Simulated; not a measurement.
Band offsets of InP less GaAs at a (110) junction, both in the zinc blende type on the lattice of InP, plain interfaces, from a 11/9 superlattice relaxed at PBE. Every level ran on that geometry; hybrids on coarser meshes.

Values marked by level come from PBE (plane waves to 420 eV, PAW); HSE06 (plane waves to 420 eV, PAW); HSE06 with spin-orbit coupling (plane waves to 420 eV, PAW). Geometries and values that name no level are of the first. Values not marked SOC have no spin–orbit coupling; PBE gaps are too small against experiment. Its k-point mesh 7×5×1, Fermi–Dirac width 0.01 eV. HSE06 ran on meshes of its own (5×4×5, 4×3×1, 4×3×4); its edges and gaps are taken over the mesh and over extra points off it, mostly where PBE has its edges.

| level | valence offset (eV) | conduction offset (eV) | alignment |
|---|---|---|---|
| HSE06 | -0.47 | +0.42 | – |
| HSE06+SOC | -0.48 | +0.42 | type I |

Q: Why is there no PBE row?

A: PBE closes the gap, or all but closes it, in a layer or in the superlattice, so band counts don't tell its edges and its line-up can't be trusted.
